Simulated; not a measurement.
Structures of equal composition on the (111) surface of germanium: Si on one of 1 atoms of the third shell, no caps; Si on all surface atoms, no caps; Si on all atoms bonded under the surface atoms, no caps. The slabs share one bottom face, and each structure is named by its start. These are constructed structures in small cells; real faces may alloy, dewet or reconstruct in larger ones, and not all known structures of the face are among them. Slabs of eight atomic layers (Ge and Si) plus the H below, Fermi-Dirac smearing of 0.025 eV. Bottom of the slabs: built like the top, H on every dangling bond, free. Relaxed from the named starts with such symmetry as they have, on meshes of like density; energies extrapolated to zero smearing; no spin-orbit coupling, no U. Spin-polarised runs, if any, are marked in brackets, and their order is one that fits the cell; the others ran without spin.

Computed with PBE (plane waves to 420 eV, PAW).

Problem. Order them by energy per 1x1 cell (lowest first) at the level PBE.

Solution. Si on all atoms bonded under the surface atoms, no caps (0.000 eV [spin, 0.6 μB a cell], no gap over 0.04 eV on the mesh), Si on one of 1 atoms of the third shell, no caps (0.032 eV [spin, 0.7 μB a cell], no gap over 0.04 eV on the mesh), Si on all surface atoms, no caps (0.204 eV [spin, 0.7 μB a cell], no gap over 0.04 eV on the mesh)
